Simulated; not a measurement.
Effect of pressure 75 GPa on hypothetical fluorite HfSi2

Consider HfSi₂ in the fluorite structure (space group Fm-3m, No. 225; a = 6.183 Å; a hypothetical phase, not in the database extracts checked).

It is then changed as follows: cell and atoms relaxed at a pressure of 75 GPa.

The values are results of PBEsol (PAW; 420 eV plane waves; scalar-relativistic without spin-orbit coupling), not measurements. k-mesh 13×13×13 (Γ-centred); smearing 0.05 eV (Fermi–Dirac).

Volume per atom: 13.14 Å³ (base 19.70 Å³)
Density: 9.88 g/cm³ (base 6.59 g/cm³)
Shortest interatomic distance: 2.340 Å (base 2.677 Å)
Enthalpy H = E + PV relative to the base's energy: +7.27 eV/atom
Band gap: zero (base zero)

Final structure:

```
HfSi2
1.0
    0.00000     2.70157     2.70157
    2.70157     0.00000     2.70157
    2.70157     2.70157     0.00000
Hf Si
1 2
Cartesian
  0.00000   0.00000   0.00000
  1.35078   1.35078   1.35078
  4.05235   4.05235   4.05235
```

Load acts through the strain it causes; cell and atoms are relaxed under it. No phonon test of stability was made. No other phases were tried under pressure. All final runs are without spin polarisation.
